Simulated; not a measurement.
The reference is CuI in the zinc blende structure (space group F-43m, No. 216).

```xyz
2
Lattice="0.0000 3.0389 3.0389 3.0389 0.0000 3.0389 3.0389 3.0389 0.0000" Properties=species:S:1:pos:R:3 pbc="T T T"
I      4.5584     4.5584     4.5584
Cu     0.0000     0.0000     0.0000
```

Cartesian axes are those of the cell as printed.

Computed with PBE/PAW, no spin-orbit coupling, earlier PAW set.

For the base:

| Quantity | Value |
|---|---|
| Valley order | Γ 1.10 eV; L along ⟨111⟩ 2.13 eV |
| Valence-band top at Γ | 0.00, 0.00, 0.00 eV |

It is then changed as follows: tensor shear ε_yz = −0.34 % (engineering shear γ = -0.0068); the atoms relax in the strained cell.

**Question.** What does the calculation give for the valley order after the change?

**Answer.** The valley order (the lowest conduction-band minima on the path, energy above the VBM, named in the base's zone) becomes Γ 1.09 eV; L along [111] 2.11 eV; L along [1-11] 2.15 eV (base: Γ 1.10 eV; L along ⟨111⟩ 2.13 eV).

**Question.** Predict the new stress.

**Answer.** The stress (xx, yy, zz, yz, xz, xy; compression positive) comes out as (0.00, 0.00, 0.00, 0.15, 0.00, 0.00) GPa.

**Question.** What does the calculation give for the valence-band top at Γ after the change?

**Answer.** The valence-band top at Γ (three highest levels, from the VBM) changes from 0.00, 0.00, 0.00 eV to 0.00, 0.00, -0.01 eV.

**Question.** Estimate the effect on the energy relative to the base.

**Answer.** The energy hardly moves.

Spin-orbit coupling, missing from the scalar runs, can matter with I. The levels and masses belong to the bands next to the band gap. Stability against distortions was not tested. The final runs are not spin-polarised.
